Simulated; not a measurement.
S on the 1x1 (0001) surface of hexagonal WC (cut with top plane W), one in a 1x1 cell, energies for each (7.4 Å²). Energies are against ⅛ S8(g), without zero-point or thermal terms; each row is named by its start.

Calculation: PBE (plane waves to 420 eV, PAW).

Slab: 8 atoms, 8.4 Å thick at the start under the adsorbate (thin: gaps and levels are the slab's own); k 12x12x1, smearing 0.1 eV, dipole-corrected; 3 atoms held, the rest relaxed; each run with such symmetry as its start has; spin where the adsorbate may keep a moment, no spin-orbit, no U, no dispersion correction.

A negative adsorption energy means that the adsorbate is more stable on the surface than in its reference. Heights count from the host atoms within 0.3 Å of the top one.

| starting site | E_ads (eV) | height (Å) | nearest host atom (Å) | bonded to | Δ work function (eV) | lateral drift (Å) | moment (μB) |
|---|---|---|---|---|---|---|---|
| top W | -0.26 | 2.37 | W 2.37 | W | 0.73 | 0.0 | 0.0 |
| over C at depth 1.4 Å | -2.47 | 1.67 | W 2.38 | 3 W | 0.03 | 0.0 | – |
| hollow W-W-W | -1.89 | 1.71 | W 2.40 | 3 W | 0.02 | 0.0 | – |
| bridge W-W (span 2.9 Å) | -2.47 | 1.67 | W 2.38 | 3 W | 0.03 | 0.8 | – |
